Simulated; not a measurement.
Start of a relaxation of (GaP)7/(ZnS)7 zinc blende (110) superlattice on GaP:

```xyz
28
Lattice="3.8939 0.0000 0.0000 0.0000 5.5049 0.0000 0.0000 0.0000 27.0049" Properties=species:S:1:pos:R:3 pbc="T T T"
Ga     0.0000     0.0000     0.0000
P      1.9469     1.3762     0.0000
Ga     1.9469     2.7525     1.9470
P      0.0000     4.1287     1.9470
Ga     0.0000     0.0000     3.8939
P      1.9469     1.3762     3.8939
Ga     1.9469     2.7525     5.8408
P      0.0000     4.1287     5.8408
Ga     0.0000     0.0000     7.7878
P      1.9469     1.3762     7.7878
Ga     1.9469     2.7525     9.7347
P      0.0000     4.1287     9.7347
Ga     0.0000     0.0000    11.6817
P      1.9469     1.3762    11.6817
Zn     1.9469     2.7525    13.6106
S      0.0000     4.1287    13.6106
Zn     0.0000     0.0000    15.5215
S      1.9469     1.3762    15.5215
Zn     1.9469     2.7525    17.4324
S      0.0000     4.1287    17.4324
Zn     0.0000     0.0000    19.3433
S      1.9469     1.3762    19.3433
Zn     1.9469     2.7525    21.2542
S      0.0000     4.1287    21.2542
Zn     0.0000     0.0000    23.1651
S      1.9469     1.3762    23.1651
Zn     1.9469     2.7525    25.0760
S      0.0000     4.1287    25.0760
```

Calculation: PBE (plane waves to 420 eV, PAW). No spin–orbit coupling. Its k-point mesh 6×5×1, Fermi–Dirac width 0.01 eV.

Held fixed: cell quantities a, b, angles; free forces relaxed under 0.02 eV/Å.

What does it relax into, and how much energy is released?

The energy falls by 0.077 eV, and the end has space group Pmm2, which the start had and the run cannot lower.

```xyz
28
Lattice="3.8939 0.0000 0.0000 0.0000 5.5049 0.0000 0.0000 0.0000 27.0231" Properties=species:S:1:pos:R:3 pbc="T T T"
Ga     0.0000    -0.0094     0.0581
P      1.9469     1.3370    -0.0139
Ga     1.9469     2.6658     1.9509
P      0.0000     4.0449     1.9460
Ga     0.0000    -0.0772     3.8958
P      1.9469     1.2991     3.9013
Ga     1.9469     2.6741     5.8448
P      0.0000     4.0504     5.8448
Ga     0.0000    -0.0772     7.7938
P      1.9469     1.2991     7.7883
Ga     1.9469     2.6658     9.7386
P      0.0000     4.0449     9.7435
Ga     0.0000    -0.0094    11.6315
P      1.9469     1.3370    11.7035
Zn     1.9469     2.7636    13.5738
S      0.0000     4.1739    13.6249
Zn     0.0000     0.0935    15.5361
S      1.9469     1.4459    15.5459
Zn     1.9469     2.8391    17.4492
S      0.0000     4.1977    17.4418
Zn     0.0000     0.0849    19.3563
S      1.9469     1.4446    19.3563
Zn     1.9469     2.8391    21.2635
S      0.0000     4.1977    21.2708
Zn     0.0000     0.0935    23.1766
S      1.9469     1.4459    23.1668
Zn     1.9469     2.7636    25.1389
S      0.0000     4.1739    25.0878
```
